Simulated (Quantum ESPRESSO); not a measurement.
A self-consistent single point of LiMg (Cmmm, 2 atoms in the cell) with Quantum ESPRESSO.

Computed with PBEsol, GBRV 1.5 ultrasoft (PBESOL) pseudopotentials (plane waves; Quantum ESPRESSO).

```
CELL_PARAMETERS angstrom
      1.72462    -2.46195     0.00000
      1.72462     2.46195     0.00000
      0.00000     0.00000     4.88841
ATOMIC_POSITIONS crystal
  Li 0.00000 0.00000 0.00000
  Mg 0.50000 0.50000 0.50000
```

Reference input (self-consistent single point, DFT, PBEsol, plane waves, GBRV 1.5 ultrasoft (PBESOL) pseudopotentials): ecutwfc = 40 Ry; ecutrho = 200 Ry; occupations = smearing; smearing = cold; degauss = 0.0073499 Ry; potentials = {Li: li_pbesol_v1.4.uspp.F.UPF, Mg: mg_pbesol_v1.4.uspp.F.UPF}; K_POINTS = automatic 15 15 9 0 0 0; conv_thr = 1e-08 Ry; mixing_beta = 0.5. This run's input differs from it in these lines:

```diff
@@ -29,3 +29,3 @@
 K_POINTS automatic
-15 15 9  0 0 0
+13 13 8  0 0 0
 CELL_PARAMETERS angstrom
```

Output, abridged:

```
     Self-consistent Calculation

     iteration #  1     ecut=    40.00 Ry     beta= 0.50

     total energy              =    -139.33463537 Ry
     estimated scf accuracy    <       0.88265808 Ry

     iteration #  2     ecut=    40.00 Ry     beta= 0.50

     total energy              =    -139.48854868 Ry
     estimated scf accuracy    <       0.05067204 Ry

     iteration #  3     ecut=    40.00 Ry     beta= 0.50

     total energy              =    -139.49133812 Ry
     estimated scf accuracy    <       0.00531175 Ry

   [... 2 blocks of this kind left out ...]

     iteration #  6     ecut=    40.00 Ry     beta= 0.50

     total energy              =    -139.49167097 Ry
     estimated scf accuracy    <       0.00000045 Ry

     iteration #  7     ecut=    40.00 Ry     beta= 0.50
     End of self-consistent calculation

     Number of k-points >= 100: set verbosity='high' to print the bands.

     the Fermi energy is     3.4092 ev

!    total energy              =    -139.49167103 Ry
     estimated scf accuracy    <          2.4E-09 Ry
     smearing contrib. (-TS)   =      -0.00003420 Ry
     internal energy E=F+TS    =    -139.49163683 Ry

     convergence has been achieved in   7 iterations

     Forces acting on atoms (cartesian axes, Ry/au):

     atom    1 type  1   force =     0.00000000    0.00000000    0.00000000
     atom    2 type  2   force =     0.00000000    0.00000000    0.00000000

     Total force =     0.000000     Total SCF correction =     0.000000

          total   stress  (Ry/bohr**3)                   (kbar)     P=       -0.18
  -0.00001350   0.00000000   0.00000000           -1.99        0.00        0.00
  -0.00000000   0.00000491   0.00000000           -0.00        0.72        0.00
   0.00000000   0.00000000   0.00000482            0.00        0.00        0.71

   JOB DONE.
```

The run converged in 7 iterations. Against the reference run the free energy stays essentially unchanged (within 1 meV/atom) and the pressure goes from 0.01 to -0.02 GPa, while the zz stress (positive for compression) goes from -0.30 to 0.07 GPa. Only the k-mesh differs, so this shift is sampling error: the single stress components are not yet converged at these meshes.

The starting cell comes from a database of computed structures (which also holds hypothetical and non-ambient phases and stackings), without a prior relaxation at this level.

Cost on one core of a shared machine: roughly 40 s.
